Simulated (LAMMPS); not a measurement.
One boundary with several potentials: a symmetric tilt boundary about [1-10] in C (diamond structure), boundary plane (111) of one grain on (-1-11) of the other, Σ3.

Interatomic potentials used:
- SiC.gw: classical force field (static), pair style gw, file SiC.gw (LAMMPS)
- SiCGe.tersoff-Si(D)-C: classical force field (static), pair style tersoff, file SiCGe.tersoff (SiCGe.tersoff-Si(D)-C) (LAMMPS); Tersoff, Phys Rev B, 39, 5566 (1989)
- SiC_1994.tersoff: classical force field (static), pair style tersoff, file SiC_1994.tersoff (LAMMPS); Tersoff, Phys Rev B, 49, 16349 (1994)
- SiC_Erhart-Albe.tersoff: classical force field (static), pair style tersoff, file SiC_Erhart-Albe.tersoff (LAMMPS); Erhart and Albe, Phys Rev B, 71, 035211 (2005)

```tsv
potential	energy	lattice constant
SiC.gw	0.000 J/m²	3.861 Å
SiCGe.tersoff-Si(D)-C	0.000 J/m²	3.566 Å
SiC_1994.tersoff	0.000 J/m²	3.556 Å
SiC_Erhart-Albe.tersoff	0.000 J/m²	3.566 Å
```

This is the coherent twin boundary, where each atom keeps the bonds and bond angles of the bulk. These short-ranged potentials see nothing beyond those, so they give zero energy by construction. The real twin boundary has a small positive energy, which they can't resolve.

Caution: the potential SiC.gw is made for SiC, not for the elements.
